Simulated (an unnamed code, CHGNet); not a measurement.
For InBi (P4/nmm, No. 129, 4 atoms in the cell; start mp-23313), the machine-learned potential CHGNet 0.3.0 (trained on PBE and PBE+U data) gives:

| Quantity | Value |
|---|---|
| lattice parameter a | 4.507 Å |
| c axis length | 6.180 Å |
| formation enthalpy | -0.028 eV/atom |

What does PBE (unnamed code, PAW) give for the same quantities?


- lattice constant a: 4.971 Å (goes up by 10 %)
- lattice parameter c: 5.066 Å (drops by 18 %)
- formation enthalpy: -0.004 eV/atom (moves by +0.024 eV/atom)

Changes are worked out from the printed values.

Unless a cell is named, each level is at its own relaxed cell (CHGNet 0.3.0 31.38, PBE 31.29 Å³/atom).

Levels without +SOC leave out spin–orbit coupling, which shifts energies and cells of such heavy elements.

Caveats: the cell has another shape than the first-principles one, perhaps another minimum in the same group (CHGNet 0.3.0); the relaxation could not lower the start's symmetry, so the cell can be a saddle point above a distorted one (CHGNet 0.3.0, PBE). The unnamed code's density-functional and Hartree–Fock values are scalar-relativistic unless marked +SOC, with PAW data made under PBE.

A start named mp-… is a Materials Project structure, which need not be a measured phase.
